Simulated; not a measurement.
Terminations of the (001) surface of zinc-blende AlAs, measured from the surface 'β2(2x4): two As dimers on top, one in the trench'. Atoms come from or go to: Al: fcc Al, As: rhombohedral As. ΔE is the energy of forming the row's surface from that one (negative: energy is released). Both reservoirs are pure elements, which together aren't in equilibrium with bulk AlAs: rows that add Al and As together also gain the heat of forming AlAs, and those that remove both pay it, so the sign of ΔE alone doesn't tell which surface is more stable on an AlAs crystal; the vacuum level's shift is aligned on the shared bottom. No zero-point or thermal terms. These are constructed structures in small cells; real faces may alloy, dewet or reconstruct in larger ones, and not all known structures of the face are among them. Slabs of about 13 Å, Fermi-Dirac smearing of 0.025 eV. Bottom of the slabs: anion dimers, one H a dimer. Relaxed from the named starts with such symmetry as they have, on meshes of like density; energies extrapolated to zero smearing; spin only where a row says so; no spin-orbit coupling, no U. Brackets mark spin-polarised runs, whose order is one that fits the cell. A dash marks a value that is undefined for that row (no clear gap, or no work function of a gapped slab) or was not read reliably on its mesh.

Computed with PBE (plane waves to 420 eV, PAW).

| surface | atoms added per 1x1 | ΔE per 1x1 (eV) | shift of the vacuum level (eV) |
|---|---|---|---|
| (2x2) full plane of buckled As dimers (like top atoms buckled by 0.7 Å) | +0.25 Al, +0.5 As | -0.24 | 0.08 |
| β2(2x4): two As dimers on top, one in the trench | none | 0.00 | 0.00 |
| β2(4x2): two Al dimers on top, one in the trench | -0.25 Al, -0.75 As | (withheld) | -0.29 |
| α(2x4): two As dimers and two Al-Al bonds | +0.25 Al | (withheld) | 0.05 |
| α2(2x4): one As dimer on top, one in the trench | -0.25 As | 0.22 | -0.30 |
| β(2x4): three As dimers | +0.25 Al, +0.25 As | -0.20 | 0.40 |
| (2x4) single As dimer on a full Al plane | +0.25 Al, -0.25 As | 0.27 | -0.23 |
| (2x4) single Al dimer on a full Al plane | +0.5 Al, -0.5 As | 0.60 | -0.70 |

Some entries are withheld; supply them.


- β2(4x2): two Al dimers on top, one in the trench, ΔE per 1x1 (eV): 0.70
- α(2x4): two As dimers and two Al-Al bonds, ΔE per 1x1 (eV): 0.07
